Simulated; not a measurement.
InP under load (space group P6_3mc), r2SCAN with spin-orbit coupling, rigid bands. Condition of this run: biaxial stress in the c plane of -3 GPa (compression positive) (the target of the relaxation). Band gap 0.98 eV, N_c = 5.79e17 cm⁻³ and N_v = 1.03e19 cm⁻³ at 300 K, conductivity masses along z (a = (4.24, 0.00, 0.00) Å; b = (-2.12, 3.68, 0.00) Å; c = (0.00, 0.00, 6.72) Å) of 0.0821 mₑ (electrons) and 0.260 mₑ (holes). Take k_BT = 0.02585 eV.

**Question.** Find the intrinsic carrier density and the intrinsic Fermi level.

**Answer.** n_i = √(N_c N_v) exp(−E_g/2k_BT) = 2.44e18 × exp(−18.95) = 1.4e10 cm⁻³. The level lies (k_BT/2) ln(N_v/N_c) = 37 meV from mid-gap (positive towards the conduction band). Each 0.1 eV added to the gap lowers n_i by a factor of 6.9.

**Question.** What thermal injection velocity √(2k_BT/πm) limits a ballistic channel along the direction named?

**Answer.** 1.88e7 cm/s for electrons and 1.06e7 cm/s for holes, a ratio of √(m_h/m_e) = 1.78, for dilute carriers.

**Question.** What built-in voltage has an abrupt junction with N_A = 1e16 and N_D = 1e17 cm⁻³, all dopants ionised?

**Answer.** V_bi = E_g/e − (k_BT/e) ln(N_c N_v/(N_A N_D)) = 0.98 − 0.02585 × 8.69 = 0.76 V, for the computed gap.

Rigid bands with the computed gap; masses take one relaxation time for all states. Geometry: cell and atoms relaxed with PBEsol.
